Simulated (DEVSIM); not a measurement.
System: illuminated In0.49Ga0.51P p-on-n cell, one wavelength, at 400 K.

| layer (left to right) | material | thickness (μm) | Nd (cm⁻³) | Na (cm⁻³) | τn (s) | τp (s) | absorption coefficient (cm⁻¹) |
|---|---|---|---|---|---|---|---|
| 1 | In0.49Ga0.51P | 0.750 | - | 1.7e18 | 2.5e-9 | 2.3e-8 | 7800 |
| 2 | In0.49Ga0.51P | 0.650 | 4.3e15 | - | 3.7e-8 | 3.7e-8 | 7800 |

Left contact: ohmic, minority electron recombination velocity 2000 cm/s. Right contact: ohmic, minority hole recombination velocity 2e5 cm/s. Voltage is applied to the left contact. Recombination: SRH at mid-gap, radiative, Auger. Light enters at the left, 2.3e16 photons cm⁻² s⁻¹, one pass, no reflection. Mobility is μmin + (μ − μmin)/(1 + (N/Nref)^α).

This is a model device: material constants are rounded textbook-type values typed into the input, and sizes, dopings and lifetimes were drawn at random. Values at 300 K; Nc and Nv go as T^1.5, mobilities as T to minus their exponent, the gap by Varshni's rule with the affinity fixed.

```tsv
parameter	In0.49Ga0.51P
gap (eV)	1.89
affinity (eV)	4
permittivity	11.8
Nc (cm⁻³)	9e17
Nv (cm⁻³)	1.3e19
μn (cm²/Vs)	1500
μp (cm²/Vs)	80
μn,min	400
μp,min	15
Nref,n	2e16
Nref,p	1.5e17
αn	0.7
αp	0.8
T exponent of μn	1.66
T exponent of μp	2
B (cm³/s)	1e-10
Cn (cm⁶/s)	3e-30
Cp (cm⁶/s)	3e-30
Varshni α (eV/K)	0.0005
Varshni β (K)	250
```

DEVSIM, 1D drift-diffusion, Boltzmann statistics, complete ionisation; no tunnelling, impact ionisation, image-force lowering or self-heating.

Problem. Tabulate band edges, carrier densities and field at 1.3 V on the left contact, in the dark.

Solution. Energies count from the Fermi level of the right contact; mesh points crowd at the junctions.

```json
[
 {"x (μm)": "0.000", "Ec (eV)": "0.464", "Ev (eV)": "-1.385", "n (cm⁻³)": "1.8e12", "p (cm⁻³)": "1.7e18", "field (V/cm)": "≈ 0"},
 {"x (μm)": "0.01493", "Ec (eV)": "0.464", "Ev (eV)": "-1.385", "n (cm⁻³)": "1.8e12", "p (cm⁻³)": "1.7e18", "field (V/cm)": "≈ 0"},
 {"x (μm)": "0.04103", "Ec (eV)": "0.464", "Ev (eV)": "-1.385", "n (cm⁻³)": "1.8e12", "p (cm⁻³)": "1.7e18", "field (V/cm)": "≈ 0"},
 {"x (μm)": "0.07978", "Ec (eV)": "0.464", "Ev (eV)": "-1.385", "n (cm⁻³)": "1.8e12", "p (cm⁻³)": "1.7e18", "field (V/cm)": "≈ 0"},
 {"x (μm)": "0.1685", "Ec (eV)": "0.464", "Ev (eV)": "-1.385", "n (cm⁻³)": "1.8e12", "p (cm⁻³)": "1.7e18", "field (V/cm)": "≈ 0"},
 {"x (μm)": "0.2813", "Ec (eV)": "0.464", "Ev (eV)": "-1.385", "n (cm⁻³)": "1.8e12", "p (cm⁻³)": "1.7e18", "field (V/cm)": "≈ 0"},
 {"x (μm)": "0.4570", "Ec (eV)": "0.464", "Ev (eV)": "-1.385", "n (cm⁻³)": "1.9e12", "p (cm⁻³)": "1.7e18", "field (V/cm)": "≈ 0"},
 {"x (μm)": "0.6026", "Ec (eV)": "0.464", "Ev (eV)": "-1.385", "n (cm⁻³)": "1.9e12", "p (cm⁻³)": "1.7e18", "field (V/cm)": "≈ 0"},
 {"x (μm)": "0.6662", "Ec (eV)": "0.464", "Ev (eV)": "-1.385", "n (cm⁻³)": "1.9e12", "p (cm⁻³)": "1.7e18", "field (V/cm)": "≈ 0"},
 {"x (μm)": "0.7090", "Ec (eV)": "0.464", "Ev (eV)": "-1.385", "n (cm⁻³)": "2.0e12", "p (cm⁻³)": "1.7e18", "field (V/cm)": "≈ 0"},
 {"x (μm)": "0.7335", "Ec (eV)": "0.463", "Ev (eV)": "-1.385", "n (cm⁻³)": "2.0e12", "p (cm⁻³)": "1.7e18", "field (V/cm)": "-1400"},
 {"x (μm)": "0.7531", "Ec (eV)": "0.404", "Ev (eV)": "-1.445", "n (cm⁻³)": "1.1e13", "p (cm⁻³)": "3.0e17", "field (V/cm)": "-58000"},
 {"x (μm)": "0.7698", "Ec (eV)": "0.342", "Ev (eV)": "-1.507", "n (cm⁻³)": "6.8e13", "p (cm⁻³)": "4.9e16", "field (V/cm)": "-26000"},
 {"x (μm)": "0.7988", "Ec (eV)": "0.289", "Ev (eV)": "-1.560", "n (cm⁻³)": "3.2e14", "p (cm⁻³)": "1.1e16", "field (V/cm)": "-13000"},
 {"x (μm)": "0.8608", "Ec (eV)": "0.234", "Ev (eV)": "-1.614", "n (cm⁻³)": "1.5e15", "p (cm⁻³)": "2.1e15", "field (V/cm)": "-5600"},
 {"x (μm)": "0.9392", "Ec (eV)": "0.207", "Ev (eV)": "-1.641", "n (cm⁻³)": "3.4e15", "p (cm⁻³)": "9.0e14", "field (V/cm)": "-1900"},
 {"x (μm)": "1.075", "Ec (eV)": "0.197", "Ev (eV)": "-1.652", "n (cm⁻³)": "4.6e15", "p (cm⁻³)": "5.1e14", "field (V/cm)": "-170"},
 {"x (μm)": "1.203", "Ec (eV)": "0.197", "Ev (eV)": "-1.652", "n (cm⁻³)": "4.6e15", "p (cm⁻³)": "3.4e14", "field (V/cm)": "58"},
 {"x (μm)": "1.304", "Ec (eV)": "0.198", "Ev (eV)": "-1.651", "n (cm⁻³)": "4.5e15", "p (cm⁻³)": "2.1e14", "field (V/cm)": "110"},
 {"x (μm)": "1.348", "Ec (eV)": "0.198", "Ev (eV)": "-1.651", "n (cm⁻³)": "4.4e15", "p (cm⁻³)": "1.6e14", "field (V/cm)": "140"},
 {"x (μm)": "1.379", "Ec (eV)": "0.199", "Ev (eV)": "-1.650", "n (cm⁻³)": "4.3e15", "p (cm⁻³)": "1.2e14", "field (V/cm)": "170"},
 {"x (μm)": "1.400", "Ec (eV)": "0.199", "Ev (eV)": "-1.650", "n (cm⁻³)": "4.3e15", "p (cm⁻³)": "9.6e13", "field (V/cm)": "190"}
]
```
